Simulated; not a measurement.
Consider a 16-atom cell of (Zn,Cd)Se started in the zinc blende structure, site fractions Zn 0.250, Cd 0.750, short-range order -0.11 in the first shell of the mixed sites (0 is random, a negative value favours unlike neighbours), space group Amm2 at the end, an ordered arrangement that its symmetry holds. Its start:

```yaml
crystal:
  lattice:
    - [0.00000, 6.09712, 6.09712]
    - [6.09782, 0.00100, 6.09612]
    - [6.09782, 6.09612, 0.00100]
  atoms:
    - { symbol: Zn, position: [0.00021, 0.99979, 0.99979] }
    - { symbol: Cd, position: [0.00472, 0.99968, 0.49968] }
    - { symbol: Cd, position: [0.00472, 0.49968, 0.99968] }
    - { symbol: Zn, position: [0.00021, 0.49979, 0.49979] }
    - { symbol: Cd, position: [0.49746, 0.00254, 0.00254] }
    - { symbol: Cd, position: [0.49592, 0.99968, 0.49968] }
    - { symbol: Cd, position: [0.49592, 0.49968, 0.99968] }
    - { symbol: Cd, position: [0.49746, 0.50254, 0.50254] }
    - { symbol: Se, position: [0.11769, 0.11831, 0.11831] }
    - { symbol: Se, position: [0.11285, 0.13715, 0.63715] }
    - { symbol: Se, position: [0.11285, 0.63715, 0.13715] }
    - { symbol: Se, position: [0.11769, 0.61831, 0.61831] }
    - { symbol: Se, position: [0.64568, 0.11831, 0.11831] }
    - { symbol: Se, position: [0.62547, 0.12453, 0.62453] }
    - { symbol: Se, position: [0.62547, 0.62453, 0.12453] }
    - { symbol: Se, position: [0.64568, 0.61831, 0.61831] }
```

The mixing enthalpy is taken against the end members in the zinc blende type (which need not be the stable form of CdSe), relaxed in the same cell and mesh.

Calculation: PBE (plane waves to 420 eV, PAW). No spin–orbit coupling; PBE gaps are too small against experiment. Its k-point mesh 4×4×4, Fermi–Dirac width 0.01 eV.

```json
[
 {"end member": "ZnSe", "weight": "0.250", "volume per atom (Å³)": "23.56", "PBE gap (eV)": "1.15"},
 {"end member": "CdSe", "weight": "0.750", "volume per atom (Å³)": "29.73", "PBE gap (eV)": "0.49"}
]
```

Question: Predict the alloy's volume, bond lengths, mixing enthalpy and gap.

Answer: 
* **volume per atom**: 28.11 Å³
* **Cd–Se bonds**: 2.669 Å on average, from 2.643 to 2.696 (24)
* **Se–Zn bonds**: 2.533 Å on average, from 2.508 to 2.558 (8)
* **mixing enthalpy per site of the mixed sublattice**: 30 meV
* **departure of the mean lattice parameter from Vegard's line**: under 0.15 %, inside the noise of the relaxations
* **PBE gap over the mesh and listed points off it**: 0.54 eV
* **gap bowing from this cell (PBE)**: 0.7 eV
